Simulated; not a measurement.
A computed series for CaSe: pressure series

Take CaSe in the rock salt structure (space group Fm-3m, No. 225) as the base.

```xyz
2
Lattice="0.0000 2.9790 2.9790 2.9790 0.0000 2.9790 2.9790 2.9790 0.0000" Properties=species:S:1:pos:R:3 pbc="T T T"
Ca     0.0000     0.0000     0.0000
Se     2.9790     2.9790     2.9790
```

Cell and atoms are relaxed at each pressure.

Method: PBE (PAW, without spin-orbit coupling).

Notes on the quantities. hole mass: degenerate bands, along [100].

| case | band gap | hole mass | density |
|---|---|---|---|
| base | 2.08 eV | 0.18, 0.99, 0.99 mₑ (at Γ) | 3.74 g/cm³ |
| pressure −2 GPa | 2.18 eV | 0.18, 1.0, 1.0 mₑ (at Γ) | 3.57 g/cm³ |
| pressure −1 GPa | 2.13 eV | 0.18, 1.0, 1.0 mₑ (at Γ) | 3.66 g/cm³ |
| pressure 0.3 GPa | 2.07 eV | 0.18, 0.98, 0.98 mₑ (at Γ) | 3.76 g/cm³ |
| pressure 0.7 GPa | 2.05 eV | 0.18, 0.97, 0.97 mₑ (at Γ) | 3.79 g/cm³ |
| pressure 1.5 GPa | 2.02 eV | 0.18, 0.95, 0.95 mₑ (at Γ) | 3.85 g/cm³ |
| pressure 3 GPa | 1.95 eV | 0.18, 0.92, 0.92 mₑ (at Γ) | 3.95 g/cm³ |
| pressure 5 GPa | 1.86 eV | 0.17, 0.89, 0.89 mₑ (at Γ) | 4.08 g/cm³ |
| pressure 7.5 GPa | 1.76 eV | 0.17, 0.85, 0.85 mₑ (at Γ) | 4.22 g/cm³ |
| pressure 10 GPa | 1.66 eV | 0.17, 0.81, 0.81 mₑ (at Γ) | 4.36 g/cm³ |

Load acts through the strain it causes; cell and atoms are relaxed under it. Masses are band curvatures over ±0.01 Å⁻¹ around the edge. Whether these cells are dynamically stable was not tested. No other phases were tried under pressure.
